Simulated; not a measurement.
PrRu2 (Fd-3m, No. 227; structure not from a measured cell), treated with PBEsol (PAW).

Numerical settings: plane-wave cutoff 500 eV, 12×12×12 k mesh, Fermi–Dirac smearing 0.1 eV, spin-polarised start, scalar-relativistic PAW data made under PBE.

Cell (relaxed at this level):

Space group Fd-3m, origin choice 1 (No. 227); a = b = c = 7.450 Å, α = β = γ = 90.00°

```csv
atom,site,symmetry,x,y,z
Pr,8a,-43m,0.0000,0.0000,0.0000
Ru,16d,.-3m,0.6250,0.6250,0.6250
```
(The calculation used a cell of 6 atoms; values per cell refer to that cell.)

Give the computed magnetic moment (largest site, within a sphere).


- magnetic moment (largest site, within a sphere): 1.68 μB

The run finds no gap.

Note: the magnetic order was assumed, not searched for or taken from measurement; the relaxation could not lower the start's symmetry, so the cell can be a saddle point above a distorted one; the 4f shell is treated without U or exact exchange, so its levels and filling can be wrong.

Moments are spin moments.

Spin–orbit coupling is not included.

The computed numbers hold no vibrational or temperature effects.
